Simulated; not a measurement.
# Mg2Si: element substitutions

Consider Mg2Si (space group Fm-3m, No. 225).

```yaml
crystal:
  lattice:
    - [0.00000, 3.16274, 3.16274]
    - [3.16274, 0.00000, 3.16274]
    - [3.16274, 3.16274, 0.00000]
  atoms:
    - { symbol: Si, position: [0.00000, 0.00000, 0.00000] }
    - { symbol: Mg, position: [0.25000, 0.25000, 0.25000] }
    - { symbol: Mg, position: [0.75000, 0.75000, 0.75000] }
```

Each row replaces one element on all its sites; cell and atoms are relaxed.

Computed with Kohn–Sham DFT with the PBEsol functional, run with PAW and 420 eV plane waves, no spin-orbit coupling, earlier PAW set.

```csv
variant,band gap,shortest interatomic distance
base,0.12 eV,2.739 Å
Mg → Ca,0.47 eV,3.071 Å
Si → Al,zero,2.858 Å
Si → H,zero,2.530 Å
```

Stability against distortions was not tested. As relaxed here, Mg2Al and Mg2H are hypothetical phases, not in the database extracts checked. For Ca2Si in this form, whether it has been made was not checked. The final runs are not spin-polarised. An odd electron count without spin: Mg2Al and Mg2H. The zero or small gap of Mg2Si can change with the level of theory.
